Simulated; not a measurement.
Data:

End structure of H on the 1x1 (111) surface of fcc Ag, one in a 3x3 cell, started at the site 'hollow Ag-Ag-Ag over Ag at depth 4.7 Å':

```yaml
crystal:
  lattice:
    - [8.80015, 0.00000, 0.00000]
    - [-4.40007, 7.62115, 0.00000]
    - [0.00000, 0.00000, 26.50000]
  atoms:
    - { symbol: Ag, position: [0.11111, 0.22222, 0.36572] }
    - { symbol: Ag, position: [0.11111, 0.55556, 0.36572] }
    - { symbol: Ag, position: [0.11111, 0.88889, 0.36572] }
    - { symbol: Ag, position: [0.44444, 0.22222, 0.36572] }
    - { symbol: Ag, position: [0.44444, 0.55556, 0.36572] }
    - { symbol: Ag, position: [0.44444, 0.88889, 0.36572] }
    - { symbol: Ag, position: [0.77778, 0.22222, 0.36572] }
    - { symbol: Ag, position: [0.77778, 0.55556, 0.36572] }
    - { symbol: Ag, position: [0.77778, 0.88889, 0.36572] }
    - { symbol: Ag, position: [0.22222, 0.11111, 0.45551] }
    - { symbol: Ag, position: [0.22222, 0.44444, 0.45551] }
    - { symbol: Ag, position: [0.22222, 0.77778, 0.45551] }
    - { symbol: Ag, position: [0.55556, 0.11111, 0.45551] }
    - { symbol: Ag, position: [0.55556, 0.44444, 0.45551] }
    - { symbol: Ag, position: [0.55556, 0.77778, 0.45551] }
    - { symbol: Ag, position: [0.88889, 0.11111, 0.45551] }
    - { symbol: Ag, position: [0.88889, 0.44444, 0.45551] }
    - { symbol: Ag, position: [0.88889, 0.77778, 0.45551] }
    - { symbol: Ag, position: [0.99968, 0.99984, 0.54424] }
    - { symbol: Ag, position: [0.00141, 0.33192, 0.54503] }
    - { symbol: Ag, position: [0.00141, 0.66949, 0.54503] }
    - { symbol: Ag, position: [0.33349, 0.99984, 0.54424] }
    - { symbol: Ag, position: [0.33349, 0.33366, 0.54424] }
    - { symbol: Ag, position: [0.33273, 0.66636, 0.54439] }
    - { symbol: Ag, position: [0.66697, 0.00061, 0.54439] }
    - { symbol: Ag, position: [0.66385, 0.33192, 0.54503] }
    - { symbol: Ag, position: [0.66697, 0.66636, 0.54439] }
    - { symbol: Ag, position: [0.10998, 0.22336, 0.63616] }
    - { symbol: Ag, position: [0.11071, 0.55535, 0.63389] }
    - { symbol: Ag, position: [0.10998, 0.88662, 0.63616] }
    - { symbol: Ag, position: [0.44672, 0.22336, 0.63616] }
    - { symbol: Ag, position: [0.44554, 0.55774, 0.63372] }
    - { symbol: Ag, position: [0.44554, 0.88780, 0.63372] }
    - { symbol: Ag, position: [0.77798, 0.22262, 0.63389] }
    - { symbol: Ag, position: [0.77798, 0.55535, 0.63389] }
    - { symbol: Ag, position: [0.77560, 0.88780, 0.63372] }
    - { symbol: H, position: [0.22222, 0.11111, 0.66892] }
```

Slab: 37 atoms, 7.1 Å thick at the start under the adsorbate (thin: gaps and levels are the slab's own); k 4x4x1, smearing 0.1 eV, dipole-corrected; 18 atoms held, the rest relaxed; symmetry of the start imposed; no spin, no spin-orbit, no U, no dispersion correction. At the end it is bonded to 3 Ag. In PBE it is, or lies within 0.03 eV of, the lowest of the starts that converged.

A negative adsorption energy means that the adsorbate is more stable on the surface than in its reference.

Task: What is the computed work function of the top face (PBE run with an electronic-structure code)?

Result: 4.45 eV

Task: Estimate the adsorption energy against ½ H2(g) that PBE returns for this input.

Result: 0.25 eV

Task: What change of the step from the bottom to the top vacuum level, against the clean slab does PBE give?

Result: 0.050 eV

Task: Predict the change of the work function from PBE.

Result: 0.007 eV
